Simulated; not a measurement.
Take InSb (space group P3_121, No. 152; a = 4.699 Å, c = 10.240 Å; a hypothetical phase, not in the database extracts checked) as the base. Axes: x lies along a and z along c of the hexagonal cell.

(Cell as relaxed with PBE.)

Levels (PAW): PBE (420 eV, no spin-orbit coupling); PBEsol (420 eV, scalar-relativistic without spin-orbit coupling).

Each level relaxes its own structure.

```tsv
base	PBE	PBEsol
volume per atom	32.64 Å³	30.44 Å³
lattice parameter a	4.699 Å	4.587 Å
band gap	zero	zero
```

The change: strain tensor (xx, yy, zz, yz, xz, xy) = (+0.43, +2.13, −1.09, −0.43, −0.87, +0.23) %; the atoms relax in the strained cell.

| quantity | PBE | PBEsol |
|---|---|---|
| largest internal atomic displacement | 0.023 Å | … |
| energy relative to the base (free energy F) | +3.3 meV/atom | … |
| shortest interatomic distance | 2.902 Å | … |
| pressure (mean of the normal stresses, compression positive) | -0.5 GPa | … |

Problem. Predict the PBEsol column.

Solution. 
- largest internal atomic displacement, PBEsol: 0.107 Å
- energy relative to the base (free energy F), PBEsol: +2.8 meV/atom
- shortest interatomic distance, PBEsol: 2.827 Å
- pressure (mean of the normal stresses, compression positive), PBEsol: -0.2 GPa

PBE's largest internal atomic displacement lies 0.084 Å below PBEsol's; PBE's energy relative to the base lies 0.5 meV/atom above PBEsol's; PBE's shortest interatomic distance lies 0.0755 Å above PBEsol's (2.7 %); PBE's pressure lies 0.3 GPa below PBEsol's. Neither level is exact; PBEsol is the comparison here, not a measurement.

Without a gap, meshes like the base's 12×12×5 leave anisotropic stresses uncertain by several tenths of a GPa, and small strain energies with them. Spin-orbit coupling, missing from the scalar runs, can matter with Sb. Whether these cells are dynamically stable was not tested. The final runs are not spin-polarised. The zero or small gap of InSb can change with the level of theory.
